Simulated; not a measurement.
Terminations of the (001) surface of zinc-blende InAs, measured from the surface 'β2(2x4): two As dimers on top, one in the trench'. Atoms come from or go to: As: rhombohedral As, In: tetragonal indium. ΔE is the energy of forming the row's surface from that one (negative: energy is released). The two elements together are not in equilibrium with InAs: rows that add both In and As also gain the formation energy of bulk InAs, and rows that remove both lose it, so ΔE alone does not rank the terminations' stability; the vacuum level's shift is aligned on the shared bottom. No zero-point or thermal terms. These are constructed structures in small cells; real faces may alloy, dewet or reconstruct in larger ones, and not all known structures of the face are among them. Slabs of about 14 Å with all that they carry, so thin that confinement widens their gaps; Fermi-Dirac smearing of 0.025 eV. Bottom of the slabs: anion dimers, one H a dimer. Relaxed from the named starts with such symmetry as they have, on meshes of like density; energies extrapolated to zero smearing; no spin-orbit coupling, no U. Spin-polarised runs, if any, are marked in brackets, and their order is one that fits the cell; the others ran without spin. A dash marks a value that is undefined for that row (no clear gap, or no work function of a gapped slab) or was not read reliably on its mesh.

Calculation: PBE (plane waves to 420 eV, PAW).

```tsv
surface	atoms added per 1x1	ΔE per 1x1 (eV)	slab gap (eV)	shift of the vacuum level (eV)
(2x2) full plane of buckled As dimers (like top atoms buckled by 0.8 Å)	+0.5 As, +0.25 In	-0.02	–	0.03
β2(4x2): two In dimers on top, one in the trench	-0.75 As, -0.25 In	0.37	–	-0.52
c(4x4): three mixed In-As ad-dimers on a full As plane (2 In–In bonds formed)	+0.875 As, +0.625 In	-0.34	0.37	-0.36
β(2x4): three As dimers	+0.25 As, +0.25 In	-0.08	–	0.14
(2x4) mixed In-As dimer on a full In plane	-0.375 As, +0.375 In	___	–	-0.69
(2x4) single As dimer on a full In plane	-0.25 As, +0.25 In	0.05	–	-0.48
(2x4) single In dimer on a full In plane	-0.5 As, +0.5 In	0.16	–	-0.97
α(2x4): two As dimers and two In-In bonds	+0.25 In	0.00	–	-0.16
α2(2x4): one As dimer on top, one in the trench	-0.25 As	___	–	-0.40
β2(2x4): two As dimers on top, one in the trench	none	0.00	–	0.00
β(4x2): three In dimers	-0.5 As	0.29	–	-0.91
c(4x4): three As ad-dimers on a full As plane	+1.25 As, +0.25 In	___	0.35	0.07
```

Problem. What belongs in the gaps?

Solution. 
- (2x4) mixed In-As dimer on a full In plane, ΔE per 1x1 (eV): 0.04
- α2(2x4): one As dimer on top, one in the trench, ΔE per 1x1 (eV): 0.07
- c(4x4): three As ad-dimers on a full As plane, ΔE per 1x1 (eV): -0.23
